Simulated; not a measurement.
The reference is BeTe in the zinc blende structure (space group F-43m, No. 216; a = 5.664 Å). Axes: x, y, z lie along the cube axes.

Levels (PAW): PBE (420 eV, no SOC); PBE+SOC (420 eV, noncollinear with spin-orbit coupling).

Its gap is 2.03 eV with PBE and 1.74 eV with PBE+SOC.

Perturbation: biaxial strain −2.63 %, plane normal [001], relaxed out of plane (Cartesian); in-plane vectors clamped, the third vector and the atoms free.

With PBE the gap becomes 1.75 eV.

Problem. If the PBE+SOC correction stayed the same, what would the PBE+SOC gap be, and what does the PBE+SOC run give?

Solution. A rigid correction of -0.29 eV gives 1.46 eV. The PBE+SOC run gives 1.46 eV, so the two effects roughly add.

Single points use the geometry relaxed with PBE. Differences between runs with and without spin-orbit coupling are approximate. Spin-orbit coupling, missing from the scalar runs, can matter with Te. No phonon test of stability was made.
